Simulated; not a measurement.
## Ge2Sb2Te5, pressure series

The parent structure is Ge2Sb2Te5 (space group P-3m1, No. 164; a = 4.2671 Å, c = 17.6209 Å).

Cell and atoms are relaxed at each pressure.

The values are results of an electronic-structure code, r2SCAN, PAW, cutoff 500 eV, no spin-orbit coupling, earlier PAW set, not measurements.

```csv
variant,lattice parameter a,band gap
base,4.267 Å,0.52 eV
pressure 0.9 GPa,[?],[?]
pressure 2.1 GPa,4.215 Å,0.15 eV
pressure 4.5 GPa,[?],zero
pressure 9 GPa,4.077 Å,zero
pressure 15 GPa,3.968 Å,zero
pressure 22.5 GPa,3.844 Å,zero
pressure 30 GPa,3.676 Å,zero
```

What belongs in the blanks?


- pressure 0.9 GPa, lattice parameter a: 4.244 Å
- pressure 0.9 GPa, band gap: 0.35 eV
- pressure 4.5 GPa, lattice parameter a: 4.164 Å

A case with no gap was solved on a k-mesh chosen for an insulator, which is coarse for it. Spin-orbit coupling, missing from the scalar runs, can matter with Sb and Te. Load acts through the strain it causes; cell and atoms are relaxed under it. No phonon test of stability was made. Competing high-pressure phases were not computed. The final runs are not spin-polarised. The zero or small gap of Ge2Sb2Te5 under pressure 2.1 GPa, Ge2Sb2Te5 under pressure 4.5 GPa, Ge2Sb2Te5 under pressure 9 GPa and Ge2Sb2Te5 under pressure 15 GPa can change with the level of theory.
